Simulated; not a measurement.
## Carrier properties of CdS (F-43m)

```
CELL_PARAMETERS angstrom
      0.00000     2.91240     2.91240
      2.91240     0.00000     2.91240
      2.91240     2.91240     0.00000
ATOMIC_POSITIONS crystal
  Cd 0.00000 0.00000 0.00000
  S  0.25000 0.25000 0.25000
```

Level of theory: HSE06, rigid bands (plane waves, PAW, scalar-relativistic). Geometry: cell and atoms relaxed with PBEsol.

The band gap is 2.17 eV and the electron conductivity mass (300 K, dilute) is 0.180 mₑ. The hole conductivity mass (300 K, dilute) comes out as 0.81 mₑ and the effective density of states N_c (300 K) is 1.8e18 cm⁻³. The effective density of states N_v (300 K) is 8.1e19 cm⁻³ and the density-of-states mass, electrons is 0.175 mₑ. The density-of-states mass, holes comes out as 2.2 mₑ and the Seebeck coefficient, n-type 1e19 cm⁻³, 300 K comes out as -105 μV/K. The best n-type power factor at 300 K for τ = 10 fs (best axis; densities from 1e16 to 1e21 cm⁻³ tried, whether or not they can be reached) is 1.63 μW/(cm·K²) at 1e19 cm⁻³ and the Seebeck coefficient, p-type 1e19 cm⁻³, 300 K comes out as 395 μV/K. The best p-type power factor at 300 K for τ = 10 fs (best axis; densities from 1e16 to 1e21 cm⁻³ tried, whether or not they can be reached) is 16.4 μW/(cm·K²) at 3e20 cm⁻³.

Rigid bands; masses and Seebeck coefficients take one relaxation time τ for all states and one kind of carrier; polarons and phonon drag are left out. Spin-orbit coupling is left out; where it splits the top of the valence band, N_v and the p-type Seebeck coefficient come out somewhat high without it. Geometry: cell and atoms relaxed with PBEsol.

CdS (F-43m) is not the form stable at room temperature and pressure; it is a metastable, high-pressure, high- or low-temperature or hypothetical form.
